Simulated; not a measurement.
# PbTe: response to strain

Base system: PbTe in the rock salt structure (space group Fm-3m, No. 225).

```xyz
2
Lattice="0.0000 3.2672 3.2672 3.2672 0.0000 3.2672 3.2672 3.2672 0.0000" Properties=species:S:1:pos:R:3 pbc="T T T"
Te     3.2672     3.2672     3.2672
Pb     0.0000     0.0000     0.0000
```

Cartesian axes are those of the cell as printed.

Strains are applied to the cell and any free atomic positions relax; under biaxial strain the out-of-plane vector relaxes too.

Calculations: plane-wave PAW DFT at the r2SCAN level (unnamed code 500 eV), no SOC.

| biaxial strain, plane normal [111], relaxed out of plane (%) | band gap (eV) |
|---|---|
| 0 | 1.09 |
| 0.42 | 1.04 |
| 0.83 | 1.00 |
| 1.25 | 0.95 |
| 1.67 | ? |
| 2.08 | 0.85 |
| 2.5 | 0.81 |

Question: Fit E_g = E₀ + Dε (ε in %) to the rows shown and predict the withheld row.

Answer: Least squares on the printed values gives E₀ = 1.09 eV, D = -113 meV per % of strain (largest residual 0.00 eV); this predicts 0.90 eV, and the run gives 0.90 eV, in agreement.

Leaving out spin-orbit coupling makes these gaps far too large: it strongly lowers the Pb 6p conduction-band edge, and the measured gap of PbTe is several times smaller than the unstrained value here. Stability against distortions was not tested.
